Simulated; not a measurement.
A15 Cr3Si, treated with RPBE (plane waves, PAW).

Settings: plane-wave cutoff 520 eV, 12×12×12 k mesh, Fermi–Dirac smearing 0.05 eV, no spin polarisation, scalar-relativistic PAW data made under PBE.

Cell (relaxed at this level):

```xyz
8
Lattice="4.5415 0.0000 0.0000 0.0000 4.5415 0.0000 0.0000 0.0000 4.5415" Properties=species:S:1:pos:R:3 pbc="T T T"
Cr     1.1354     0.0000     2.2707
Cr     2.2707     1.1354     0.0000
Cr     2.2707     3.4061     0.0000
Cr     3.4061     0.0000     2.2707
Cr     0.0000     2.2707     3.4061
Cr     0.0000     2.2707     1.1354
Si     2.2707     2.2707     2.2707
Si     0.0000     0.0000     0.0000
```

### Question
What does this level give for the bulk modulus B0 and pressure derivative B′ of the bulk modulus?

### Answer

- bulk modulus B0 = 233 GPa
- pressure derivative B′ of the bulk modulus = 4.3

The run finds no gap.

Static lattice: no zero-point or thermal effects.

The program is a first-principles code.
